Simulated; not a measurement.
The structure below was relaxed with PBE (PAW; 420 eV plane waves; no spin-orbit coupling), earlier PAW set.

```yaml
crystal:
  lattice:
    - [1.87048, -6.26788, 0.00000]
    - [1.87048, 6.26788, 0.00000]
    - [0.00000, 0.00000, 4.13232]
  atoms:
    - { symbol: Ru, position: [0.90878, 0.09122, 0.25000] }
    - { symbol: Ru, position: [0.09122, 0.90878, 0.75000] }
    - { symbol: Ru, position: [0.25297, 0.74703, 0.25000] }
    - { symbol: Ru, position: [0.74703, 0.25297, 0.75000] }
    - { symbol: Hf, position: [0.59239, 0.40761, 0.25000] }
    - { symbol: Hf, position: [0.40761, 0.59239, 0.75000] }
```

### Question
Find the space group and the Wyckoff positions.

### Answer
Space group Cmcm (No. 63); a = 3.741 Å, b = 12.536 Å, c = 4.132 Å, α = 90.00°, β = 90.00°, γ = 90.00°

```tsv
atom	site	symmetry	x	y	z
Ru	4c	m2m	0.0000	0.0912	0.2500
Ru	4c	m2m	0.0000	0.7470	0.2500
Hf	4c	m2m	0.0000	0.4076	0.2500
```

### Question
Describe the coordination.

### Answer
The crystal has 12 atoms in its conventional cell. Cell: a = 3.741 Å, b = 12.536 Å, c = 4.132 Å, α = 90.00°, β = 90.00°, γ = 90.00°. Ru1 is coordinated by 2 Ru at 2.704 Å and 2 Ru at 2.895 Å and 2 Ru at 3.082 Å and 4 Hf at 2.787 Å and 2 Hf at 2.966 Å. Ru2 sees 8 Ru at 2.704–2.895 Å and 4 Hf at 2.748–2.833 Å (cuboctahedral). Hf has 10 Ru at 2.748–2.966 Å and 2 Hf at 3.104 Å. (Neighbours: up to the widest gap in distance over summed covalent radii, below 1.35, at either atom.)

Stability against distortions was not tested. All final runs are without spin polarisation. The cell was made from HfSi2 by this change: Si → Ru; the result is a hypothetical phase, not in the database extracts checked. HfRu2 changed shape or symmetry markedly on relaxing and may have left the parent's structure type.
